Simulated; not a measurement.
## CdF2: transverse stress against strain

CdF2 (fluorite, Fm-3m, 13.725 Å³/atom at rest, cube axes along x, y and z) under a strain ε along a cube axis (axis z), the other axes held. PBE in a plane-wave DFT program (PAW, default set), 420 eV, 10×10×10 Γ-centred mesh, Fermi-Dirac smearing 0.05 eV; ions are relaxed within the symmetry of each cell. Stress is positive for a compressed cell.

Here s stands for strain and y for stress xx.

```csv
strain (%),stress xx (GPa)
-3.00,?
-1.50,0.92
-1.00,0.61
-0.50,0.30
0.00,0.00
0.50,-0.29
1.00,-0.56
1.50,-0.83
```

Problem. Using a straight line, estimate the missing y at s = -3.00 from the other rows, showing the fit.

Solution. Means: s 0, y 0.021. About the means, the sum of products is -4.0900 and the sum of squares of s is 7.0000; the slope is their ratio. Least squares gives y = 0.021 - 0.5843·s. Residuals (row less fit): 0.023, 0.005, -0.013, -0.021, -0.019, 0.003, 0.025; standard error 0.021 (degrees of freedom: 5). The slope gives the elastic constant C12 = 58 ± 0.8 GPa. At the withheld row, y = 0.021 - 0.5843 × (-3.0) = 1.774 GPa. The calculation gives 1.95 GPa, 0.176 GPa above the prediction (6.3 % of the range of y in the table). The row lies outside the fitted rows, so this is an extrapolation. From the scatter of the fitted rows alone, a prediction at this place has a standard error of 0.032 GPa, so the miss is 5.5 times that.

One order more, fitted to all 13 runs of the series, follows each within 0.01, so the miss is the next term of a smooth law. Rows are the converged runs of the series near zero and its far end; series whose fitted rows scatter by over a few per cent of the range, as at a crossing or softening among them, aren't shown in this form. Most that stay on the fit to the last digits aren't either.
